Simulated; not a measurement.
# AlP under load (space group I-4m2): band-edge transport data

Given:

```
AlP
1.0
    0.00000     2.80089     2.66495
    2.80089     0.00000     2.66495
    2.80089     2.80089     0.00000
Al P
1 1
Direct
  0.00000   0.00000   0.00000
  0.25000   0.25000   0.25000
```

Level of theory: PBE with spin-orbit coupling, rigid bands (plane waves, PAW). Condition of this run: biaxial stress in (001) of -2.8 GPa (compression positive) (the target of the relaxation). How the cell was made: cell and atoms relaxed with PBEsol, then loaded as said.

```json
{
 "band_gap": "1.33 eV",
 "electron conductivity mass (300 K, dilute)": "0.29 (x), 0.29 (y), 0.86 (z) mₑ",
 "hole conductivity mass (300 K, dilute)": "0.65 (x), 0.65 (y), 0.41 (z) mₑ",
 "effective density of states N_c (300 K)": "6.7e18 cm⁻³",
 "effective density of states N_v (300 K)": "1.0e19 cm⁻³",
 "density_of_states_mass_electrons": "0.41 mₑ",
 "density_of_states_mass_holes": "0.55 mₑ",
 "Seebeck coefficient, n-type 1e19 cm⁻³, 300 K": "-191 μV/K",
 "best n-type power factor at 300 K for τ = 10 fs (best axis; densities from 1e16 to 1e21 cm⁻³ tried, whether or not they can be reached)": "6.3 μW/(cm·K²) at 3e20 cm⁻³",
 "Seebeck coefficient, p-type 1e19 cm⁻³, 300 K": "270 μV/K"
}
```

Rigid bands; masses and Seebeck coefficients take one relaxation time τ for all states and one kind of carrier; polarons and phonon drag are left out. Geometry: cell and atoms relaxed with PBEsol.
